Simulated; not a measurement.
The reference is Y in the hcp (Mg type) structure (space group P6_3/mmc, No. 194; relaxed with 0.1 eV smearing).

```yaml
crystal:
  lattice:
    - [3.65235, 0.00000, 0.00000]
    - [-1.82617, 3.16303, 0.00000]
    - [0.00000, 0.00000, 5.70294]
  atoms:
    - { symbol: Y, position: [0.66667, 0.33333, 0.75000] }
    - { symbol: Y, position: [0.33333, 0.66667, 0.25000] }
```

Cartesian axes are those of the cell as printed.

The values are results of PBE, PAW, 420 eV (no spin-orbit coupling), not measurements.

Now apply this change: the cell is compressed by 3.00 % along x with no lateral relaxation; the atoms relax in the strained cell.

Problem. Estimate the effect on the energy relative to the base.

Solution. The energy rises by 7.2 meV/atom.

Problem. Predict the new stress.

Solution. The stress (xx, yy, zz, yz, xz, xy; compression positive) comes out as (2.4, 0.8, 0.7, 0.0, 0.0, 0.0) GPa.

Problem. How does this affect the largest internal atomic displacement?

Solution. The largest internal atomic displacement comes out as 0.019 Å.

Whether these cells are dynamically stable was not tested. The final runs are not spin-polarised.
